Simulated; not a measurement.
composition GaGe15, cell Ga4Ge60, brought to this temperature after a much hotter stage, at a temperature that wasn't checked against the liquidus, so perhaps supercooled [in the run: it was liquid; mean temperature 1071 K (target 1070 K)]; MD at a mean temperature of 1071 K and a mean pressure of -0.3 GPa, 6.7 ps sampled (in preparation the cell's shape was held), k-points: one point, (1/4, 1/4, 1/4), no spin polarisation or spin-orbit coupling.

Prepared at the same level. The solute's share, one atom in sixteen, is far above doping levels in devices. Atoms moved only 0.9 Å² (mean square) in the short hot stage, but they started on random sites of a bcc lattice and moved about 27 Å² within 4 ps of the sampled run. On the run's last frame a denser k-mesh moved the forces by 0.100 eV/Å rms, the static pressure by 0.11 GPa and the free energy by 6 meV/atom, which is about how far such values are converged. Warnings of the run: stress scf threshold loose, symmetry auto disabled.

**Question.** Estimate the density; Ge-Ga-Ge angle (counting Ge within 3.7 Å of Ga as neighbours); volume per atom that PBE returns for this input.

**Answer.** 
* **density**: 5.19 g/cm³
* **Ge-Ga-Ge angle**: mean 97°, spread 34°, most frequent near 56°
* **volume per atom**: 23.2 Å³
